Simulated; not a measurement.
Run on Mo2N (I4_1/amd, lowered to Imm2 by moving one atom; 6 atoms in the cell): relaxation of the atoms in a fixed cell.

Computed with LDA (PW92), default PAW files made with PBE (plane waves).

The change in words: one atom moved by 0.15 angstrom; relax: default → atoms; relax.f_tol: default → 0.001 eV/Å. Reference geometry:
```
Mo2N
1.0
   -2.13417     2.13417     3.98701
    2.13417    -2.13417     3.98701
    2.13417     2.13417    -3.98701
Mo N
4 2
Direct
  0.98696   0.48696   0.50000
  0.23696   0.23696   0.00000
  0.76304   0.76304   0.00000
  0.51304   0.01304   0.50000
  0.25000   0.75000   0.50000
  0.50000   0.50000   0.00000
```

Reference input (self-consistent single point, DFT, LDA (PW92), plane waves, default PAW files made with PBE): basis.ecutwfc = 420 eV; kpoints.mp_grid.grid = 9 9 9; hamiltonian.xc = lda; hamiltonian.pseudopotentials = {kind: paw} (the program's default PAW files); scf.occupations.method = gaussian; scf.occupations.width = 0.1 eV. This run's input differs from it in these lines:

```diff
@@ -6,3 +6,3 @@
   atoms:
-    - { symbol: Mo, position: [0.98696000, 0.48696000, 0.50000000] }
+    - { symbol: Mo, position: [1.00577100, 0.50577100, 0.50000000] }
     - { symbol: Mo, position: [0.23696000, 0.23696000, 0.00000000] }
@@ -21,2 +21,4 @@
   occupations: { method: gaussian, width: 0.1 }
+relax:
+  f_tol: 0.001
 output:
```

Output (repeated stretches shortened):

```
   [... SCF lines of the steps left out ...]
relax step   1: F+E_penalty+E_count = -20121.62695588 eV  Δ(F+E_penalty+E_count) = +0.000e0 eV  max|allowed force component| = 1.899e0 eV/Å  Δτ_max = 0.0000 Å  (6 SCF iters, dr2 threshold 1.00e-7 eV, accepted)
relax step   2: F+E_penalty+E_count = -20121.72470601 eV  Δ(F+E_penalty+E_count) = -9.775e-2 eV  max|allowed force component| = 8.425e-1 eV/Å  Δτ_max = 0.0436 Å  (6 SCF iters, dr2 threshold 1.00e-4 eV, accepted)
   [... lines left out ...]
relax step   5: F+E_penalty+E_count = -20121.74786719 eV  Δ(F+E_penalty+E_count) = -5.465e-4 eV  max|allowed force component| = 8.546e-3 eV/Å  Δτ_max = 0.0094 Å  (6 SCF iters, dr2 threshold 1.61e-7 eV, accepted)
relax step   6: F+E_penalty+E_count = -20121.74787518 eV  Δ(F+E_penalty+E_count) = -7.987e-6 eV  max|allowed force component| = 1.278e-3 eV/Å  Δτ_max = 0.0009 Å  (6 SCF iters, dr2 threshold 4.56e-9 eV, accepted)
relax step   7: F+E_penalty+E_count = -20121.74787528 eV  Δ(F+E_penalty+E_count) = -1.069e-7 eV  max|allowed force component| = 5.751e-4 eV/Å  Δτ_max = 0.0003 Å  (6 SCF iters, accepted)
the relaxation is at rest under the 4 symmetry operations that the run kept from its start: a minimum is not shown …
Free energy (F): -20121.747875 eV
Internal energy: -20121.728411 eV  (E = F + TS)
E sigma→0 (E₀):  -20121.738143 eV
Entropy (-TS):   -0.019464 eV (-3.244 meV/atom)
Fermi energy:    20.489607 eV
--- Forces (eV/Å), atoms counted from 1 ---
  atom   1  Mo     0.00000000     0.00000000     0.00056090
  atom   2  Mo     0.00000000     0.00000000    -0.00042187
  atom   3  Mo     0.00000000     0.00000000    -0.00057510
  atom   4  Mo     0.00000000     0.00000000     0.00042415
  atom   5  N      0.00000000     0.00000000     0.00006527
   [... lines left out ...]
    - { symbol: Mo, position: [0.237664009244581, 0.237664009244581, 0.0] }
    - { symbol: Mo, position: [0.7565534578082446, 0.7565534578082446, 0.0] }
    - { symbol: Mo, position: [0.5186062923118828, 0.018606292311882662, 0.5000000000000001] }
    - { symbol: N, position: [0.25932068544042375, 0.7593206854404239, 0.5000000000000001] }
    - { symbol: N, position: [0.49694959674194494, 0.49694959674194494, 0.0] }
```

The run converged.  The full log also holds: “iter 5 did not close the SCF: its close was put off for the readings that it lacked (scf_convergence_deferred on its scf_iter line)”. The full log also holds: “iter 5 did not close the SCF: its close was put off for the readings that it lacked (scf_convergence_deferred on its scf_iter line)”.

Summary of the result:
| Quantity | Result |
|---|---|
| Free energy E − TS (on the zero of these files) | -20121.7479 eV |
| Fermi level (on the code's own zero) | 20.49 eV |
| Pressure | -13.41 GPa |
| Relaxation steps | 7 |

The starting cell comes from a database of computed structures (which also holds hypothetical and non-ambient phases and stackings), without a prior relaxation at this level. Its lattice was rescaled by up to half a per cent. For this run, on top of that: one atom moved by 0.15 angstrom. Spin polarisation is off. The relaxation keeps the symmetry of its start, so its end need not be a minimum. The program's pressure includes its estimate of the finite-basis (Pulay) stress.

Cost on one core of a shared machine: roughly 5 min.

Keys are those of the program.
